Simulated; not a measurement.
**What x(Ir) = 0.5, 4 atoms, R-3m does to SnTe**

Consider SnTe in the rock salt structure (space group Fm-3m, No. 225; a = 6.289 Å).

The other end (x = 1) is SnIr in the rock salt structure (space group Fm-3m, No. 225; a hypothetical phase, not in the database extracts checked): 19.19 Å³/atom, gap zero; this end may not be an ambient phase.

The change: a fraction x = 0.5 of the Te sites is given to Ir, ordered in a cell of 4 atoms (starting symmetry R-3m) and fully relaxed.

Computed with DFT with PBEsol, PAW potentials and a 420 eV plane-wave cutoff, no spin-orbit coupling. Settings: 14×14×14 k-points, 0.05 eV Fermi–Dirac smearing, for the changed cell.

```csv
quantity,base,changed,shift
volume per atom,31.09 Å³,23.62 Å³,-7.47 Å³
density,6.58 g/cm³,9.79 g/cm³,+3.21 g/cm³
shortest interatomic distance,3.144 Å,2.676 Å,-0.4687 Å
band gap (uncertain: the edges found look like a band crossing or inverted bands; the base alone),0.16 eV,zero,–
mixing energy (to 0.01 eV only: unlike meshes or grids) (against an end that may be hypothetical),–,0.00 eV/atom,–
deviation of the volume from the linear (Vegard-type) interpolation,–,-6.0 %,–
mean first-shell distances,–,"Te–Sn 3.106 Å (end compound 3.144 Å), Ir–Sn 2.676 Å (end compound 2.677 Å)",–
```

These are small ordered cells, not random alloys; other orderings at the same x differ. With Te present, leaving out spin-orbit coupling can change the band edges. No phonon test of stability was made. All final runs are without spin polarisation. An odd electron count without spin: Sn2IrTe and SnIr. Sn2IrTe has a high density of states at the Fermi level and may be magnetic at this level. The zero or small gap of SnTe can change with the level of theory.
